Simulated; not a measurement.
PBE against r2SCAN: MoSi2, pressure 50 GPa

Start from MoSi2 (space group I4/mmm, No. 139; a = 3.2169 Å, c = 7.8730 Å).

(Cell as relaxed with PBE.)

Levels (PAW): PBE (420 eV, without spin-orbit coupling); r2SCAN (500 eV, no SOC).

Each level relaxes its own structure.

```
base                        PBE      r2SCAN
-------------------  ----------  ----------
volume per atom        13.58 Å³    13.36 Å³
lattice parameter a  6.079 bohr  6.050 bohr
band gap                   zero        zero
```

Perturbation: cell and atoms relaxed at a pressure of 50 GPa.

| quantity | PBE | r2SCAN |
|---|---|---|
| volume per atom | 11.47 Å³ | 11.36 Å³ |
| c/a ratio | 2.479 | 2.477 |

PBE's volume per atom lies 0.101 Å³ above r2SCAN's (0.9 %). Neither level is exact; r2SCAN is the comparison here, not a measurement.

A case with no gap was solved on a k-mesh chosen for an insulator, which is coarse for it. Load acts through the strain it causes; cell and atoms are relaxed under it. Stability against distortions was not tested. No other phases were tried under pressure. All final runs are without spin polarisation.
